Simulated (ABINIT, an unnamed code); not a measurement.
An ABINIT input for a self-consistent single point of KAu5 (P6/mmm, 6 atoms in the cell) (DFT, LDA (PW92), plane waves, PAW (JTH v2.0 LDA PAW)):

```
# KAu5, JTH v2.0 LDA PAW
pp_dirpath "./"
pseudos "K.LDA_PW-JTH.xml, Au.LDA_PW-JTH.xml"
acell 3*1.0 Angstrom
rprim
         5.5260297910    0.0000000485    0.0000000000
        -2.7630149375    4.7856821568    0.0000000000
         0.0000000000    0.0000000000    4.3570040000
natom 6
ntypat 2
znucl 19 79
typat 1 2 2 2 2 2
xcart
         0.0000000000    0.0000000000    0.0000000000
         2.7630148815    1.5952274179    0.0000000000
        -0.0000000280    3.1904547874    0.0000000000
         2.7630148955    0.0000000243    2.1785020000
         1.3815074267    2.3928411026    2.1785020000
        -1.3815074687    2.3928410784    2.1785020000
      Angstrom
ecut 26 Ha
pawecutdg 52 Ha
pawxcdev 0
ixc 7
occopt 7
tsmear 0.00367493
nband 41
kptopt 1
ngkpt 6 6 6
nshiftk 1
shiftk 0 0 0
nstep 100
tolvrs 1.0e-11
prtwf 0
prtden 0
enunit 2
```

### Question
Write the same calculation as an input for the unnamed code.

### Answer
One input that does it (others would too):

Unnamed-code input:
```yaml
# KAu5
crystal:
  lattice:
    - [5.526030, 0.000000, 0.000000]
    - [-2.763015, 4.785682, 0.000000]
    - [0.000000, 0.000000, 4.357004]
  atoms:
    - { symbol: K, position_ang: [0.000000, 0.000000, 0.000000] }
    - { symbol: Au, position_ang: [2.763018, 1.595226, 0.000000] }
    - { symbol: Au, position_ang: [-0.000003, 3.190456, 0.000000] }
    - { symbol: Au, position_ang: [2.763015, 0.000000, 2.178502] }
    - { symbol: Au, position_ang: [1.381508, 2.392841, 2.178502] }
    - { symbol: Au, position_ang: [-1.381508, 2.392841, 2.178502] }
kpoints:
  mp_grid:
    grid: [6, 6, 6]
hamiltonian:
  xc: lda
  pseudopotentials:
    paw: { folder: ./paw }
    kind: paw
scf:
  occupations:
    method: gaussian
    width: 0.0073 Ry
output:
  forces: true
  eigenvalues: true
  stress: true
```

Basis settings and potentials, where a program has them, do not carry over. This input uses DFT, LDA (PW92), plane waves, PAW files made with PBE. LDA parametrisations can differ slightly between programs. The width in Ry is rounded to four decimals. Both were run: pressure 6.74 GPa in ABINIT and 6.29 in the unnamed code. The unnamed code's pressure is the one without its finite-basis correction.

On ABINIT: the starting cell comes from a database of computed structures (which also holds hypothetical and non-ambient phases and stackings), without a prior relaxation at this level. Its lattice was rescaled by a random factor within 2.5 % of one. For this run, on top of that: lattice scaled by 0.98. With a pressure of about 7 GPa the cell is away from its equilibrium volume at this level.

On the unnamed code: the starting cell comes from a database of computed structures (which also holds hypothetical and non-ambient phases and stackings), without a prior relaxation at this level. Its lattice was rescaled by a random factor within 2.5 % of one. For this run, on top of that: lattice scaled by 0.98. With a pressure of about 6 GPa the cell is away from its equilibrium volume at this level.
